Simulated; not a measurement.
A self-consistent single point of GaN (P6_3mc, 4 atoms in the cell) with the unnamed code.

Computed with PBE (plane waves, PAW; the unnamed code).

The change in words: lattice scaled by 0.98. Reference geometry:
```xyz
4
Lattice="3.1972 0.0000 0.0000 -1.5986 2.7689 0.0000 0.0000 0.0000 5.2070" Properties=species:S:1:pos:R:3 pbc="T T T"
Ga     1.5986     0.9230     3.0784
Ga     0.0000     1.8459     0.4749
N      1.5986     0.9230     5.0445
N      0.0000     1.8459     2.4410
```

Reference input (self-consistent single point, DFT, PBE, plane waves, default PAW files): kpoints.mp_grid.grid = 6 6 4; hamiltonian.xc = pbe; hamiltonian.pseudopotentials = {kind: paw} (the program's default PAW files); scf.occupations.method = fermi_dirac; scf.occupations.width = 0.0037 Ry. This run's input differs from it in these lines:

```diff
@@ -2,5 +2,5 @@
   lattice:
-    - [3.197200, 0.000000, 0.000000]
-    - [-1.598600, 2.768856, 0.000000]
-    - [0.000000, 0.000000, 5.207000]
+    - [3.133256, 0.000000, 0.000000]
+    - [-1.566628, 2.713479, 0.000000]
+    - [0.000000, 0.000000, 5.102860]
   atoms:
```

Output (repeated stretches shortened):

```
SCF iter   1: F=—  HF=-8335.655970 eV  |F-HF|=—  |Δ(HF+E_count)|=         —  Δρ=8.05e-4  dr2=9.52e-5  ethr=1.77e-3  ⟨swp⟩=5.1  Hψ=1850  notcnv=0
all-band conjugate gradients solve this SCF's bands
preconditioner: auto → Resta (q_TF=auto, 2.645 Å⁻¹)
SCF iter   2: F=—  HF=-8335.656640 eV  |F-HF|=—  |Δ(HF+E_count)|=   6.71e-4  Δρ=4.28e-4  dr2=2.67e-5  ethr=2.65e-7  ⟨swp⟩=2.9  Hψ=1136  notcnv=0
SCF iter   3: F=—  HF=-8335.656768 eV  |F-HF|=—  |Δ(HF+E_count)|=   1.28e-4  Δρ=1.84e-4  dr2=6.97e-6  ethr=7.41e-8  ⟨swp⟩=2.0  Hψ=817  notcnv=0
SCF iter   4: F=—  HF=-8335.656788 eV  |F-HF|=—  |Δ(HF+E_count)|=   2.01e-5  Δρ=4.81e-5  dr2=8.10e-7  ethr=1.94e-8  ⟨swp⟩=2.0  Hψ=828  notcnv=0
SCF iter   5: F=—  HF=-8335.656790 eV  |F-HF|=—  |Δ(HF+E_count)|=   1.56e-6  Δρ=1.82e-5  dr2=1.23e-7  ethr=2.25e-9  ⟨swp⟩=2.4  Hψ=840  notcnv=0
SCF iter   6: F=-8335.656790 eV  HF=-8335.656790 eV  |F-HF|=9.50e-9  |Δ(HF+E_count)|=   1.81e-7  Δρ=8.30e-6  dr2=3.04e-8  ethr=2.78e-10  ⟨swp⟩=5.2  Hψ=1935  notcnv=0
SCF 1 converged in 6 iterations: F = -8335.656790 eV  dr2 = 3.04e-8
Free energy (F): -8335.656790 eV
Internal energy: -8335.656790 eV  (E = F + TS)
E sigma→0 (E₀):  -8335.656790 eV
Fermi energy:    11.654603 eV
--- Forces (eV/Å), atoms counted from 1 ---
  atom   1  Ga     0.00000000    -0.00000000     0.07301956
  atom   2  Ga     0.00000000     0.00000000     0.07301956
  atom   3  N      0.00000000    -0.00000000    -0.07302027
  atom   4  N      0.00000000     0.00000000    -0.07302027
--- Stress (GPa, compression-positive) ---
       16.859922      -0.000000      -0.000000
       -0.000000      16.859922       0.000000
        0.000000       0.000000      16.117152
  P = ⅓ Tr σ = 16.6123 GPa (166.123 kbar)
  The stress holds the Pulay correction. Without it, at fixed plane waves, as pw.x and ABINIT print it: P = 16.0710 GPa
```

The run converged in 6 iterations. Against the reference run the free energy rises by 41.4 meV/atom, the pressure goes from 3.61 to 16.61 GPa, the largest force goes from 0.052 to 0.073 eV/Å and the gap on the mesh goes from 1.849 to 2.253 eV.

The starting cell comes from a database of published, mostly measured structures (it also holds non-ambient and calculated ones), without a prior relaxation at this level. For this run, on top of that: lattice scaled by 0.98. With a pressure of about 17 GPa the cell is away from its equilibrium volume at this level. The unnamed code's pressure includes its estimate of the finite-basis (Pulay) stress. Without the estimate this run gives 16.07 GPa.

Keys are those of the unnamed code.
